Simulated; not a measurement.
Input:

```
ZnSnP2
1.0
   -2.81086     2.81086     5.64074
    2.81086    -2.81086     5.64074
    2.81086     2.81086    -5.64074
Zn Sn P
2 2 4
Direct
  0.75000   0.25000   0.50000
  0.00000   0.00000   0.00000
  0.25000   0.75000   0.50000
  0.50000   0.50000   0.00000
  0.10053   0.12500   0.47553
  0.64947   0.62500   0.52447
  0.37500   0.89947   0.02447
  0.87500   0.35053   0.97553
```

No spin polarisation.

A single point on ZnSnP2, its geometry relaxed with PBEsol.

The values are results of r2SCAN, PAW, 500 eV (without spin-orbit coupling), not measurements. Settings: 8×8×8 k-points, 0.05 eV Fermi–Dirac smearing.

Question: Predict the band gap and gap character.

Answer: 
```json
{
 "band_gap": "1.29 eV",
 "gap_character": "direct at Γ"
}
```

Single points use the geometry relaxed with PBEsol. No phonon test of stability was made. The cell is ZnSnP2 in the chalcopyrite structure (space group I-42d, No. 122).
